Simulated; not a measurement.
## Effect of Si → Pb on SiS₂

Base system: SiS$_{2}$ in the 2H-MoS2 type structure (space group P6_3/mmc, No. 194; a = 3.179 Å, c = 11.315 Å). This is a hypothetical form: real SiS$_{2}$ is an insulator built of chains of edge-sharing SiS$_{4}$ tetrahedra, so the zero gap below belongs to the assumed structure.

The change: Pb takes the place of Si on all its sites, then cell and atoms are relaxed.

All numbers come from plane-wave PAW DFT at the PBEsol-D3(BJ) level (unnamed code 420 eV), scalar-relativistic without spin-orbit coupling. Settings: 14×14×5 k-points, 0.05 eV Fermi–Dirac smearing, for the changed cell.

```csv
quantity,base,changed,shift
volume per atom,16.51 Å³,21.61 Å³,+5.10 Å³
density,3.09 g/cm³,6.95 g/cm³,+3.86 g/cm³
lattice parameter a,3.179 Å,3.748 Å,+0.569 Å
c/a ratio,3.559,2.844,-0.715
space group,P6_3/mmc (No. 194),P6_3/mmc (No. 194),–
shortest interatomic distance,2.341 Å,2.757 Å,+0.415 Å
band gap,zero,zero,–
```

Final structure:

```
PbS2
1.0
    3.74785     0.00000     0.00000
   -1.87392     3.24573     0.00000
    0.00000     0.00000    10.65949
Pb S
2 4
Direct
  0.33333   0.66667   0.25000
  0.66667   0.33333   0.75000
  0.33333   0.66667   0.58976
  0.66667   0.33333   0.08976
  0.66667   0.33333   0.41024
  0.33333   0.66667   0.91024
```

Swap products start from the parent's structure and symmetry; they can be hypothetical, and stability was not tested. A zero or small gap at this level can be the functional's error rather than a property of the material.
